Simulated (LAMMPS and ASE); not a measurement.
Interatomic potentials scored against PBE on 6 thermal frames of CSi3 melt or glass, 64 atoms, from CHGNet MD at 3250 K and 0 GPa (started from the melt; by its diffusion the run was liquid).

Reference: DFT, PBE, plane waves, the unnamed code's default PAW set, run with the unnamed code at one k-point, whose own sampling error enters the misses (most for metals); rms force 1.72 eV/Å, static pressure -0.7 GPa, which carries the basis error of a finite cutoff. Potentials ran in LAMMPS and ASE. The frames were drawn by MD with CHGNet 0.3.0, so they lie where that potential goes, which can favour it. The MPtrj networks were trained on PBE and PBE+U, and their training set holds relaxations of crystals, many of these compositions among them. Potentials trained on another functional, or fitted to measurement, also carry the gap between that and the reference. Several of the classical potentials, such as Vashishta's, were made for the compound SiC, where each atom's neighbours are of the other element. A silicon-rich melt lies far outside that domain, so their misses here don't tell how they do on crystalline SiC.

- SiC_Erhart-Albe.tersoff: classical MD, LAMMPS pair style tersoff, file SiC_Erhart-Albe.tersoff
- SevenNet-l3i5: SevenNet-l3i5, trained on MPtrj
- SevenNet-0: SevenNet-0, trained on MPtrj
- CHGNet r2SCAN: CHGNet transfer-learned on r2SCAN data
- SiCGe.tersoff-Si(D)-C: classical MD, LAMMPS pair style tersoff, file SiCGe.tersoff (SiCGe.tersoff-Si(D)-C)
- SiC.gw: classical MD, LAMMPS pair style gw, file SiC.gw
- SiC_1994.tersoff: classical MD, LAMMPS pair style tersoff, file SiC_1994.tersoff
- SiC.edip: classical MD, LAMMPS pair style edip/multi, file SiC.edip
- CHGNet 0.3.0: CHGNet 0.3.0, trained on MPtrj (PBE and PBE+U)
- MEAM SiC.meam: classical MD, LAMMPS pair style meam, file SiC.meam
- SiC.vashishta: classical MD, LAMMPS pair style vashishta, file SiC.vashishta

```csv
potential,force RMSE (eV/Å),RMSE over rms force,force correlation,relative energy RMSE (meV/atom),static pressure miss (GPa)
SevenNet-l3i5,0.48,0.28,0.96,8.4,-2.2
SevenNet-0,0.49,0.28,0.96,6.5,-2.1
CHGNet 0.3.0,0.54,0.31,0.95,8.4,-1.4
CHGNet r2SCAN,0.69,0.40,0.92,11,-4.3
SiC_1994.tersoff,3.9,2.24,0.69,81,+5.9
SiC_Erhart-Albe.tersoff,3.9,2.29,0.69,46,+8.9
SiCGe.tersoff-Si(D)-C,4.1,2.38,0.68,70,+8.4
SiC.edip,4.3,2.52,0.50,120,+0.7
SiC.gw,4.4,2.53,0.45,150,-13.7
SiC.vashishta,54,31.21,0.06,1600,+109.3
MEAM SiC.meam,320,187.79,0.16,1900,+181.2
```
